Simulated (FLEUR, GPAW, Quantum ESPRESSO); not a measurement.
GdOF (R-3m, 6 atoms in the cell) computed with different codes at matched settings

Self-consistent single point.

```
CELL_PARAMETERS angstrom
      1.94929     1.12542     6.48265
     -1.94929     1.12542     6.48265
      0.00000    -2.25084     6.48265
ATOMIC_POSITIONS crystal
  Gd 0.24153 0.24153 0.24153
  Gd 0.75847 0.75847 0.75847
  O  0.12183 0.12183 0.12183
  O  0.87817 0.87817 0.87817
  F  0.36995 0.36995 0.36995
  F  0.63005 0.63005 0.63005
```
Moments meant for the start (each program seeds them in its own way; μB, in the order of the atoms Gd Gd O O F F): 7.0 7.0 0.0 0.0 0.0 0.0.

All programs got the same cell, k-point mesh and kind of occupations, and the same starting moments (in FLEUR's words: jspins = 2; fermiSmearingEnergy = 0.00183747 Htr; mesh (inpgen div1-3) = 5 5 5); potentials, basis and cutoffs are each program's usual ones.

```tsv
code	model	largest force (eV/Å)	gap on the mesh (eV)	size of the net moment (μB/atom)	cutoff
FLEUR	LDA (Vosko-Wilk-Nusair), all-electron FLAPW (FLEUR), scalar-relativistic valence	0.304	3.115	2.33	Kmax 4.5 1/bohr
GPAW	LDA (Perdew-Wang 92), GPAW PAW datasets LDA (gpaw-data 1.0.1)	0.259	3.189	2.33	950 eV
Quantum ESPRESSO	LDA (PZ), SSSP 1.1.2 efficiency (PBE) pseudopotentials	0.250	–	2.00	55 Ry
```

Size of the force on each atom (eV/Å): Sizes of forces hide their directions.

```tsv
code	Gd1	Gd2	O3	O4	F5	F6
FLEUR	0.304	0.304	0.113	0.113	0.059	0.059
GPAW	0.259	0.259	0.098	0.098	0.055	0.055
Quantum ESPRESSO	0.116	0.116	0.250	0.250	0.031	0.031
```

A dash marks a value that a program does not give, or that is left out as unsure.

The net moments differ, which can mean other magnetic states; other values may part for that reason too.

No gap is tabulated for Quantum ESPRESSO: it is not read from that output, or partly filled or unconverged empty levels leave it unsure.

Gaps are read on the mesh.

The spread over the programs that give each value: largest force within 0.054 eV/Å (but on O in Quantum ESPRESSO and on Gd in the others, so this closeness is no agreement); gap on the mesh within 0.074 eV; size of the net moment within 0.33 μB/atom.

The starting cell comes from a database of computed structures (which also holds hypothetical and non-ambient phases and stackings), without a prior relaxation at this level. Its lattice was rescaled by a random factor within 2.5 % of one. On FLEUR's run: Spin-orbit coupling is off. The magnetic order is the one reached from the typed start; others were not searched systematically. With U or open f shells several self-consistent states can exist. The f electrons are in the valence without U or exact exchange, which can misplace them near the Fermi level. Spin-orbit terms, which matter for f shells, are left out. Values depend on the basis (sphere radii, cutoffs, local orbitals), which need not be converged.

### Question
Why do the programs differ, and what cannot be compared?

### Answer
Quantum ESPRESSO ended in another electronic state: its net moment is 2.00 μB/atom (12 μB per cell), where FLEUR and GPAW keep 2.33 (14 μB per cell), as expected for two Gd³⁺ ions with seven parallel 4f electrons each. Its forces therefore cannot be compared with theirs as a test of potentials or basis. The smaller differences between FLEUR and GPAW can come from the potentials and from what each basis and cutoff leave unconverged. The zero of total energies and Fermi levels follows the potentials and each program's conventions, so they are not compared here. FLEUR treats all electrons, but the usual bases taken here (sphere radii, linearisation, local orbitals, empty states) were not tested for convergence, so the values are no reference for the others. Site moments depend on each program's spheres or projections; the total moment of the cell does not. In the forces, Quantum ESPRESSO stands apart: its largest force is on O, while in FLEUR and GPAW it is on Gd.

Left out of this page: unnamed code (with a known weakness of the program); Elk (unsound by tests on forces, stress, charge or solver warnings).
